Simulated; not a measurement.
A periodic model of molten hafnia (Hf$_{18}$O$_{35}$): The frame is taken from the liquid, at a set temperature of 3300 K (mean kinetic temperature of the stretch 3329 K), run with the CHGNet potential and a short-range wall. O atoms were pushed apart under 1.9 Å during the dynamics, to hinder bonds among them. The volume is set by the preparation, not predicted. It is a model cell: composition and starting density were chosen by hand, and all elements were melted together. Formal charges leave 2 electrons over. The stretch lasted under a few ps.

```
CELL_PARAMETERS angstrom
      8.81895     0.00000     0.00000
      0.00000     8.81895     0.00000
      0.00000     0.00000     8.81895
ATOMIC_POSITIONS crystal
  Hf 0.41849 0.10960 0.11746
  Hf 0.82746 0.09784 0.37316
  Hf 0.16637 0.76764 0.36329
  Hf 0.21624 0.27412 0.84850
  Hf 0.32995 0.92820 0.80010
  Hf 0.51101 0.55599 0.92811
  Hf 0.25280 0.15707 0.51351
  Hf 0.60631 0.15157 0.69872
  Hf 0.90823 0.10843 0.97763
  Hf 0.88086 0.50158 0.91741
  Hf 0.92595 0.80200 0.69782
  Hf 0.88310 0.63017 0.31812
  Hf 0.88789 0.39000 0.59974
  Hf 0.14297 0.78487 0.01403
  Hf 0.43429 0.47177 0.24758
  Hf 0.53619 0.54310 0.54051
  Hf 0.52178 0.91024 0.38603
  Hf 0.69987 0.83339 0.06084
  O  0.03788 0.55391 0.41949
  O  0.90645 0.87063 0.95954
  O  0.88448 0.24987 0.80384
  O  0.11949 0.80939 0.77725
  O  0.12882 0.14950 0.98600
  O  0.46392 0.00672 0.62348
  O  0.27832 0.94842 0.44144
  O  0.28501 0.33134 0.38932
  O  0.36026 0.89483 0.04790
  O  0.30520 0.53128 0.93131
  O  0.70447 0.70367 0.87348
  O  0.53696 0.10409 0.27208
  O  0.02072 0.13895 0.43872
  O  0.83875 0.17282 0.15345
  O  0.22517 0.64994 0.18639
  O  0.63952 0.04393 0.96401
  O  0.40277 0.64378 0.41589
  O  0.56307 0.61038 0.13089
  O  0.73279 0.25941 0.52796
  O  0.05685 0.39781 0.97343
  O  0.44554 0.36845 0.68379
  O  0.71422 0.77755 0.29469
  O  0.70875 0.94672 0.52425
  O  0.68171 0.41877 0.86686
  O  0.75539 0.56305 0.50138
  O  0.96517 0.59297 0.69648
  O  0.16789 0.04816 0.73460
  O  0.39995 0.34414 0.07588
  O  0.44107 0.71482 0.72632
  O  0.57987 0.37937 0.35759
  O  0.43106 0.14028 0.85691
  O  0.96497 0.87692 0.46728
  O  0.89663 0.64256 0.08119
  O  0.09870 0.32084 0.63746
  O  0.07776 0.92145 0.16763
```

Computed with PBE, scalar-relativistic without spin-orbit coupling (plane waves to 420 eV, PAW). Sampling: the zone centre alone; Fermi-Dirac width 0.1 eV; no spin polarisation.

Problem. What static pressure (without the ions' kinetic part) does the frame have on this sampling and cutoff?

Solution. 12.78 GPa

Problem. What forces act on the atoms?

Solution. 
```tsv
atom	Fx	Fy	Fz
Hf1	-5.03	2.17	-9.95
Hf2	1.27	-0.67	0.76
Hf3	-0.04	0.08	0.31
Hf4	1.00	5.93	-2.38
Hf5	3.86	-2.20	-1.27
Hf6	0.05	0.07	-4.98
Hf7	-3.99	3.96	1.17
Hf8	1.04	2.62	2.81
Hf9	2.09	-0.99	-4.48
Hf10	-0.07	-0.41	-1.35
Hf11	-3.12	1.89	-1.53
Hf12	-4.73	0.38	-3.49
Hf13	5.32	-0.01	0.55
Hf14	-0.91	-3.10	3.09
Hf15	-5.94	0.23	-0.96
Hf16	0.11	-3.15	6.03
Hf17	0.85	-2.28	3.39
Hf18	0.13	-2.25	-1.66
O19	4.58	-1.14	2.27
O20	0.24	2.50	-2.04
O21	-1.64	-0.70	-1.41
O22	2.83	-1.26	1.57
O23	0.52	-4.05	3.78
O24	-1.04	0.13	-2.44
O25	1.61	-1.56	-2.30
O26	0.86	-0.92	-1.12
O27	-0.67	-0.37	-1.89
O28	-3.36	1.08	-1.46
O29	-0.08	1.03	-0.44
O30	5.55	-1.24	7.71
O31	0.98	1.35	-0.16
O32	-2.05	1.52	6.08
O33	-0.50	0.74	-0.39
O34	1.74	-1.50	0.62
O35	-1.77	3.63	-1.55
O36	1.41	2.30	0.26
O37	-1.41	-3.12	-0.16
O38	0.30	0.45	0.14
O39	1.19	-0.98	-1.43
O40	-2.54	3.98	-0.80
O41	-1.07	1.63	0.28
O42	-0.98	-1.79	-0.55
O43	0.03	0.70	0.50
O44	-1.25	-1.73	2.42
O45	-0.01	3.70	-2.58
O46	0.89	-4.22	-0.74
O47	0.45	0.02	-0.27
O48	1.49	1.06	1.69
O49	-2.26	0.27	1.00
O50	0.73	-3.15	0.40
O51	0.49	0.43	3.37
O52	2.38	-0.21	0.84
O53	0.47	-0.86	2.73
```
(forces in eV/Å)
